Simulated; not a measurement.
Worked example: self-consistent single point of a (111) slab of Te2Pt (cut from a parent of space group no. 164; 18 atoms in the cell) in the unnamed code.

Computed with LDA (PW92), PAW files made with PBE (plane waves; the unnamed code).

```
PtTe2
1.0
    6.87848     0.00000     0.00000
    3.43924     5.73098     0.00000
    0.00000     0.00000    26.91600
Te Pt
12 6
Direct
  0.01321   0.76482   0.33260
  0.56729   0.32333   0.29722
  0.57323   0.64478   0.40313
  0.12731   0.20329   0.36774
  0.13325   0.52473   0.47364
  0.68733   0.08324   0.43826
  0.69327   0.40469   0.54417
  0.24735   0.96320   0.50879
  0.25330   0.28464   0.61469
  0.80738   0.84315   0.57931
  0.81332   0.16459   0.68521
  0.36740   0.72310   0.64983
  0.57026   0.98406   0.35018
  0.13028   0.86401   0.42069
  0.69030   0.74396   0.49122
  0.25033   0.62392   0.56174
  0.81035   0.50387   0.63226
  0.37037   0.38383   0.70278
```

Reference input (self-consistent single point, DFT, PBE, plane waves, PAW files): kpoints.mp_grid.grid = 3 3 1; hamiltonian.xc = pbe; hamiltonian.pseudopotentials = {kind: paw} (the program's default PAW files); scf.occupations.method = fermi_dirac; scf.occupations.width = 0.1 eV. This run's input differs from it in these lines:

Unnamed-code input:
```diff
@@ -27,3 +27,3 @@
 hamiltonian:
-  xc: pbe
+  xc: lda
   pseudopotentials: { paw: { folder: ./paw }, kind: paw }
```

Output, abridged:

```
SCF iter   1: F=—  HF=-155408.875814 eV  |F-HF|=—  |Δ(HF+E_count)|=         —  Δρ=3.42e-2  dr2=1.99e1  ethr=3.10e-3  ⟨swp⟩=8.4  Hψ=3796  notcnv=0  defer=53
all-band conjugate gradients solve this SCF's bands
preconditioner: auto → LDOS
SCF iter   2: F=—  HF=-155408.673283 eV  |F-HF|=—  |Δ(HF+E_count)|=   2.03e-1  Δρ=2.87e-2  dr2=1.32e1  ethr=3.10e-3  ⟨swp⟩=3.0  Hψ=1954  notcnv=0  defer=57
   [... lines left out ...]
SCF iter   7: F=—  HF=-155406.026594 eV  |F-HF|=—  |Δ(HF+E_count)|=   4.92e-5  Δρ=3.38e-5  dr2=2.70e-5  ethr=5.92e-8  ⟨swp⟩=2.0  Hψ=1339  notcnv=0  defer=58
SCF iter   8: F=—  HF=-155406.026244 eV  |F-HF|=—  |Δ(HF+E_count)|=   3.51e-4  Δρ=9.52e-6  dr2=1.42e-6  ethr=9.01e-9  ⟨swp⟩=2.0  Hψ=1346  notcnv=0  defer=58
SCF iter   9: F=—  HF=-155406.026244 eV  |F-HF|=—  |Δ(HF+E_count)|=   6.84e-7  Δρ=3.73e-6  dr2=2.35e-7  ethr=4.74e-10  ⟨swp⟩=3.0  Hψ=1614  notcnv=0  defer=58
SCF iter  10: F=-155406.026245 eV  HF=-155406.026245 eV  |F-HF|=1.33e-8  |Δ(HF+E_count)|=   2.20e-7  Δρ=1.09e-6  dr2=1.85e-8  ethr=3.33e-11  ⟨swp⟩=18.0  Hψ=5373  notcnv=0
SCF 1 converged in 10 iterations: F = -155406.026245 eV  dr2 = 1.85e-8
Free energy (F): -155406.026245 eV
Internal energy: -155405.685938 eV  (E = F + TS)
E sigma→0 (E₀):  -155405.856092 eV
Entropy (-TS):   -0.340306 eV (-18.906 meV/atom)
Fermi energy:    2.443557 eV
--- Forces (eV/Å), atoms counted from 1 ---
  atom   1  Te     0.22291004    -0.07178620     0.17991333
  atom   2  Te    -0.42783533    -0.53884274     1.04089098
  atom   3  Te     0.04736052    -0.01277365    -0.73268865
  atom   4  Te     0.28327676     0.01780892    -0.37561225
  atom   5  Te     0.00825017    -0.22242297    -0.10715202
  atom   6  Te    -0.05986135     0.10655907     0.16307319
  atom   7  Te    -0.07524245    -0.25776822    -0.44006986
  atom   8  Te    -0.07082254     0.09948806    -0.09838906
   [... lines left out ...]
  atom  18  Pt     0.96609458    -0.13076265    -2.19947909
--- Stress (GPa, compression-positive) ---
       -1.682334       0.105170       0.093126
        0.105170      -1.929965       0.202745
        0.093126       0.202745      -1.786760
  P = ⅓ Tr σ = -1.7997 GPa (-17.997 kbar)
  The stress holds the Pulay correction. Without it, at fixed plane waves, as pw.x and ABINIT print it: P = -1.8224 GPa
```

The run converged in 10 iterations. Against the reference run the largest force goes from 1.622 to 2.406 eV/Å.

The starting cell comes from a database of computed structures (which also holds hypothetical and non-ambient phases and stackings), without a prior relaxation at this level. The slab is cut from that crystal, and its faces are unrelaxed. Its lattice was rescaled in the plane by a random factor within 2.5 % of one. Spin-orbit coupling is off. Spin polarisation is off. The two faces of this cut differ, and no dipole correction was used. Forces in this geometry exceed 1 eV/Å.

Cost on one core of a shared machine: roughly 2 min.
